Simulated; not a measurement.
Base system: SnTe in the rock salt structure (space group Fm-3m, No. 225; a = 6.371 Å). Axes: x, y, z lie along the cube axes.

Calculations: r2SCAN, scalar-relativistic without spin-orbit coupling, earlier PAW set.

Strains are applied to the cell and any free atomic positions relax; under biaxial strain the out-of-plane vector relaxes too.

One change was made to it. Results:

| quantity | base | after |
|---|---|---|
| pressure | 0.00 GPa | -1.77 GPa |
| band gap | 0.13 eV | 0.26 eV |

Task: What was done to the base?
A) uniaxial strain ε_yy = −0.85 %
B) isotropic strain +1.49 %
C) biaxial strain +0.63 %, plane normal [111], relaxed out of plane

Result: B, isotropic strain +1.49 %. For comparison, the band gap in the other runs: uniaxial strain ε_yy = −0.85 % gives 0.10 eV; biaxial strain +0.63 %, plane normal [111], relaxed out of plane gives 0.06 eV.

With Te present, leaving out spin-orbit coupling can change the band edges. Whether these cells are dynamically stable was not tested. The zero or small gap of SnTe can change with the level of theory.
